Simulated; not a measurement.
Ge under load (space group Fd-3m), r2SCAN with spin-orbit coupling, rigid bands. Condition of this run: hydrostatic pressure of 1.4 GPa (compression positive) (the target of the relaxation). Band gap 0.41 eV, N_c = 1.11e19 cm⁻³ and N_v = 6.13e18 cm⁻³ at 300 K, conductivity masses of 0.125 mₑ (electrons) and 0.251 mₑ (holes). Take k_BT = 0.02585 eV.

### Question
Find the intrinsic carrier density and the intrinsic Fermi level.

### Answer
n_i = √(N_c N_v) exp(−E_g/2k_BT) = 8.25e18 × exp(−7.93) = 3.0e15 cm⁻³. The level lies (k_BT/2) ln(N_v/N_c) = -8 meV from mid-gap (positive towards the conduction band). Each 0.1 eV added to the gap lowers n_i by a factor of 6.9.

### Question
What thermal injection velocity √(2k_BT/πm) limits a ballistic channel?

### Answer
1.52e7 cm/s for electrons and 1.07e7 cm/s for holes, a ratio of √(m_h/m_e) = 1.42, for dilute carriers.

### Question
What built-in voltage has an abrupt junction with N_A = 1e17 and N_D = 1e18 cm⁻³, all dopants ionised?

### Answer
V_bi = E_g/e − (k_BT/e) ln(N_c N_v/(N_A N_D)) = 0.41 − 0.02585 × 6.52 = 0.24 V, for the computed gap.

Rigid bands with the computed gap; masses take one relaxation time for all states. Geometry: cell and atoms relaxed with PBEsol.
